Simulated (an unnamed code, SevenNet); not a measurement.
For YOF (P4/nmm, No. 129, 6 atoms in the cell; start mp-10219), the machine-learned potential SevenNet-l3i5 (trained on PBE and PBE+U data) gives:

| Property | Result |
|---|---|
| lattice parameter a | 3.876 Å |
| c axis length | 5.518 Å |

**Question.** What does PBEsol (PAW; the unnamed code) give for the same quantities?

**Answer.** 
- lattice constant a: 3.811 Å (shrinks by 1.7 %)
- lattice parameter c: 5.421 Å (drops by 1.8 %)

Changes are worked out from the printed values.

Unless a cell is named, each level is at its own relaxed cell (SevenNet-l3i5 13.82, PBEsol 13.12 Å³/atom).

Caveats: the relaxation could not lower the start's symmetry, so the cell can be a saddle point above a distorted one (SevenNet-l3i5). The unnamed code's density-functional and Hartree–Fock values are scalar-relativistic unless marked +SOC, with PAW data made under PBE.

A start named mp-… is a Materials Project structure, which need not be a measured phase.
